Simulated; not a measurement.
A 120-atom cell of Zn on the Nb site in ferroelectric LiNbO3, charge −1, off equilibrium (a step of a relaxation). All values below come from PBE, PAW (plane waves to 420 eV). 2×2×2 Γ-centred k-points, spin-polarised from a moment of 2 μB. The relaxation began from the geometry relaxed at the charge before, with small random moves.

```
120
Lattice="-5.191 8.990 0.000 10.381 0.000 0.000 0.000 0.000 -14.015" Properties=species:S:1:pos:R:3 pbc="T T T"
Li     0.001    -0.006    -3.013
Li     0.003     0.026    -9.936
Li     2.524     1.485    -5.440
Li     2.608     1.497   -12.396
Li     0.011     3.030    -0.758
Li     0.031     2.867    -7.686
Zn    -0.009    -0.009    -7.049
Nb    -0.003     0.002   -13.997
Nb     2.609     1.511    -2.322
Nb     2.583     1.493    -9.319
Nb     0.041     2.903    -4.686
Nb     0.005     2.994   -11.675
O      1.959     0.048    -3.777
O      3.254     0.025   -10.810
O      1.613     0.151    -8.472
O      3.602     0.159    -1.449
O      0.947     1.281    -1.445
O      4.270     1.289    -8.459
O     -0.648     1.534   -13.113
O      0.657     1.654    -6.079
O      1.017     1.679   -10.788
O      4.193     1.669    -3.769
O      1.671     2.793    -3.742
O      3.524     2.780   -10.814
O      1.955     3.005    -8.450
O      3.253     3.033    -1.435
O     -1.621     3.148    -6.091
O      1.568     3.178   -13.138
O     -0.929     4.292   -13.126
O      0.958     4.296    -6.132
Li     5.167    -0.060    -3.107
Li     5.204     0.021   -10.078
Li     7.786     1.498    -5.465
Li     7.766     1.502   -12.381
Li     5.176     2.991    -0.686
Li     5.191     3.018    -7.761
Nb     5.183     0.025    -7.015
Nb     5.190    -0.025   -14.024
Nb     7.774     1.495    -2.325
Nb     7.799     1.505    -9.336
Nb     5.184     3.002    -4.665
Nb     5.173     2.993   -11.693
O      7.133     0.032    -3.745
O      8.433     0.043   -10.790
O      6.785     0.185    -8.470
O      8.789     0.172    -1.430
O      6.131     1.297    -1.430
O      9.433     1.337    -8.521
O      4.541     1.519   -13.147
O      5.834     1.552    -6.126
O      6.182     1.665   -10.832
O      9.369     1.656    -3.759
O      6.842     2.780    -3.784
O      8.717     2.804   -10.822
O      7.121     3.051    -8.467
O      8.436     3.039    -1.454
O      3.605     3.164    -6.118
O      6.781     3.167   -13.144
O      4.230     4.272   -13.157
O      6.128     4.290    -6.113
Li    -2.550     4.489    -3.105
Li    -2.631     4.497   -10.054
Li    -0.021     5.974    -5.362
Li     0.006     5.998   -12.387
Li    -2.594     7.481    -0.730
Li    -2.694     7.507    -7.675
Nb    -2.583     4.465    -6.991
Nb    -2.577     4.494   -14.010
Nb    -0.044     6.010    -2.420
Nb     0.001     5.984    -9.325
Nb    -2.708     7.511    -4.722
Nb    -2.599     7.483   -11.667
O     -0.620     4.531    -3.795
O      0.652     4.529   -10.784
O     -1.002     4.659    -8.447
O      1.039     4.690    -1.472
O     -1.661     5.758    -1.455
O      1.664     5.766    -8.452
O     -3.234     6.031   -13.134
O     -1.921     5.997    -6.126
O     -1.582     6.159   -10.779
O      1.600     6.167    -3.807
O     -0.918     7.228    -3.810
O      0.953     7.280   -10.781
O     -0.623     7.522    -8.439
O      0.624     7.539    -1.468
O     -4.066     7.579    -6.076
O     -1.012     7.649   -13.129
O     -3.536     8.779   -13.126
O     -1.619     8.790    -6.083
Li     2.561     4.525    -3.061
Li     2.619     4.484   -10.069
Li     5.219     6.010    -5.449
Li     5.191     5.959   -12.393
Li     2.565     7.485    -0.742
Li     2.692     7.571    -7.672
Nb     2.611     4.516    -6.993
Nb     2.559     4.516   -14.039
Nb     5.222     5.971    -2.316
Nb     5.190     6.011    -9.319
Nb     2.640     7.520    -4.646
Nb     2.602     7.496   -11.668
O      4.546     4.535    -3.775
O      5.830     4.527   -10.829
O      4.174     4.648    -8.464
O      6.186     4.650    -1.416
O      3.544     5.798    -1.453
O      6.854     5.788    -8.448
O      1.947     6.043   -13.118
O      3.272     6.015    -6.090
O      3.611     6.165   -10.798
O      6.780     6.140    -3.738
O      4.281     7.324    -3.788
O      6.133     7.267   -10.798
O      4.530     7.497    -8.486
O      5.837     7.531    -1.452
O      1.060     7.714    -6.142
O      4.193     7.657   -13.120
O      1.655     8.765   -13.131
O      3.438     8.757    -6.141
```

### Question
Which atoms (counted from 1) feel the largest forces, and how much energy is released by the end of this relaxation?

### Answer

| atom | Fx | Fy | Fz | size (eV/Å) |
|---|---|---|---|---|
| Nb71 | 0.79 | -0.33 | 0.65 | 1.08 |
| O87 | -0.55 | 0.20 | -0.47 | 0.75 |
| Nb11 | -0.32 | 0.55 | 0.33 | 0.71 |
| Nb10 | 0.00 | -0.55 | -0.24 | 0.60 |
| Nb100 | 0.18 | -0.41 | -0.31 | 0.55 |
| O20 | -0.01 | -0.38 | -0.36 | 0.52 |
Relaxation lowers the energy by 0.22 eV.
